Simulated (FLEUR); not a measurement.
Input and output of a self-consistent single point for MgAl (Pm-3m, 2 atoms in the cell) (FLEUR).

Method of the run: LDA (Perdew-Zunger), all-electron FLAPW (FLEUR), scalar-relativistic valence.

```
CELL_PARAMETERS angstrom
      3.39841     0.00000     0.00000
      0.00000     3.39841     0.00000
      0.00000     0.00000     3.39841
ATOMIC_POSITIONS crystal
  Mg 0.50000 0.50000 0.50000
  Al 0.00000 0.00000 0.00000
```

Reference input (self-consistent single point, DFT, PBEsol, all-electron FLAPW (FLEUR), scalar-relativistic valence): Kmax = 4 1/bohr; GmaxXC = 20 1/bohr; xcFunctional = PBEs; jspins = 1; l_soc = F; mode = gauss; fermiSmearingEnergy = 0.00734986 Htr; mesh (inpgen div1-3) = 13 13 13; inpgen gamma flag = false; Gmax = 20 1/bohr; numbands = 0; maxIterBroyd = 99. This run's input differs from it in these lines:

```diff
@@ -14,3 +14,3 @@
 &comp jspins=1 /
-&exco xctyp='PBEs' /
+&exco xctyp='pz' /
 &kpt div1=13 div2=13 div3=13 /
@@ -27,3 +27,3 @@
       <coreElectrons ctail="T" frcor="F" kcrel="0" coretail_lmax="0"/>
-      <xcFunctional name="PBEs" relativisticCorrections="F"/>
+      <xcFunctional name="pz" relativisticCorrections="F"/>
       <magnetism jspins="1"/>
```

Output (repeated stretches shortened):

```
 Iteration:     1   Distance:       3.23334735 me/bohr^3
 Iteration:     2   Distance:       3.04698287 me/bohr^3
 Iteration:     3   Distance:       1.08581233 me/bohr^3
 Iteration:     4   Distance:       0.19874206 me/bohr^3
 Iteration:     5   Distance:       0.17548604 me/bohr^3
   [... 3 lines left out ...]
 Iteration:     9   Distance:       0.00069207 me/bohr^3
 Iteration:    10   Distance:       0.00077462 me/bohr^3
 Iteration:    11   Distance:       0.00004725 me/bohr^3
 Iteration:    12   Distance:       0.00000244 me/bohr^3
 Run finished successfully
 Stop message:
   Structural relaxation: Done

[file out, last iteration]
             iter=     13
[...]
          total density-effective poten   -6.7618049222E+02
          total charge density-energy d   -3.3271604633E+01
 Updated energy parameters for spin:           1
[...]
 fermi energy and band-weighting factors:
    0.902539

[...]
FERMIE:
          first approx. to ef    (T=0)  :   0.196464 htr   (energy of the highest occ. eigenvalue)
          number of occ. states  (T=0)  :        878
          first approx. to seigv (T=0)  : -33.350757 htr
          sum of weights of occ. states :  10.501138
          sum of semicore charge        :   0.000000 e
          fermi energy=   0.19516 har   work function=  -5.31068 ev
          number of valence electrons=  21.00000
   [... lines left out ...]
          total moment                 =     0.00000
 Direct bandgap for spin            1 :    2.2232829708552393E-002  Htr
 ---->    free energy=                      -441.4306408809 htr
   [... lines left out ...]
      extrapolation for T->0
 ---->    total electron energy=            -441.4306408809 htr
 ***** TOTAL FORCES ON ATOMS *****
 TOTAL FORCE FOR ATOM TYPE=  1  X=  3.211   Y=  3.211   Z=  3.211
                       FX_TOT= 0.000000 FY_TOT= 0.000000 FZ_TOT= 0.000000
 TOTAL FORCE FOR ATOM TYPE=  2  X=  0.000   Y=  0.000   Z=  0.000
                       FX_TOT= 0.000000 FY_TOT= 0.000000 FZ_TOT= 0.000000
 Structural relaxation: Done
```

The run converged in 12 iterations. FLEUR gives forces in its relaxation mode, with a further iteration, so its stop message speaks of a relaxation. 

The starting cell comes from a database of computed structures (which also holds hypothetical and non-ambient phases and stackings), without a prior relaxation at this level. Its lattice was rescaled by a random factor within 2.5 % of one. Values depend on the basis (sphere radii, cutoffs, local orbitals), which need not be converged. The log's line on a gap gives a spacing of levels on this mesh, which the program prints for metals too. With mode = gauss the entropy term is printed as zero, so the energy labelled free energy, and extrapolated to T->0, is the internal energy at this smearing. The "work function" is just the Fermi energy with its sign turned: a bulk cell has no vacuum level to measure it from.

Cost on one core of a shared machine: roughly 60 s.
